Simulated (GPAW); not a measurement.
**σxx against uniaxial strain in fcc Au (space group 225): C11 (GPAW, PBE)**

```yaml
crystal:
  lattice:
    - [0.00000, 2.08794, 2.08794]
    - [2.05662, 0.00000, 2.08794]
    - [2.05662, 2.08794, 0.00000]
  atoms:
    - { symbol: Au, position: [0.00000, 0.00000, 0.00000] }
```

Computed with PBE, GPAW PAW datasets PBE (gpaw-data 1.0.1) (plane waves; GPAW). Settings: mode = pw; ecut = 585 eV; xc = PBE; kpts = 36 36 36; mesh shift (steps) = 0 0 0; occupations.name = fermi-dirac; occupations.width = 0.05 eV; nbands = -7; convergence.density = 1e-06 e/electron; convergence.energy = 1e-06 eV/electron; symmetry.symmorphic = false; symmetry.tolerance = 0.0005; maxiter = 100. The cell above is the first row's. The rows stretch one cube axis (x) by the strain ε and hold the other two. Stress is positive in tension. In all rows the k mesh is held.

```csv
ε (%),σxx (GPa)
-1.5,?
-1.0,-1.53
-0.5,-0.73
0.0,0.04
0.5,0.78
1.0,1.50
1.5,2.19
2.0,2.87
```

Taking a parabola for σxx over the 7 complete rows: Least squares gives σxx = 0.036 + 1.5138·ε - 0.0495·ε². Residuals (row less fit): -0.003, 0.003, 0.004, -0.001, 0.000, -0.005, 0.004; standard error 0.005 (degrees of freedom: 4). The slope at ε = 0, 1.5138 GPa per cent, gives C11 ≈ 100 × 1.5138 = 151 GPa, for the static lattice.

Predict the withheld σxx at ε = -1.5 from the fit, and compare with the calculation.

σxx = 0.036 + 1.5138 × (-1.5) - 0.0495 × (-1.5)² = -2.346 GPa. The calculation gives -2.35 GPa, which the fit meets to the printed digits. The row lies outside the fitted rows, so this is an extrapolation. From the scatter of the fitted rows alone, a prediction at this place has a standard error of 0.008 GPa, so the miss is 0.5 times that.

Carrying the step between the two nearest rows on in a straight line would have given -2.33, off by 0.02; series whose last step already gives the withheld value aren't shown. The reference cell has the volume at which an earlier scan in this program and functional put its minimum by a fit. The unstrained cell stands at a pressure of -0.04 GPa, and the constants belong to that pressure. Spin-orbit coupling is off. Without a gap such slopes are sensitive to mesh and smearing. Cutoffs and mesh are single choices, not tested for convergence of this quantity. Series with a scatter that would blur these digits, or in which a gap closes, are not shown. Strain series were run only where this level's volume lies within 10 % of a first guess from the measured size.
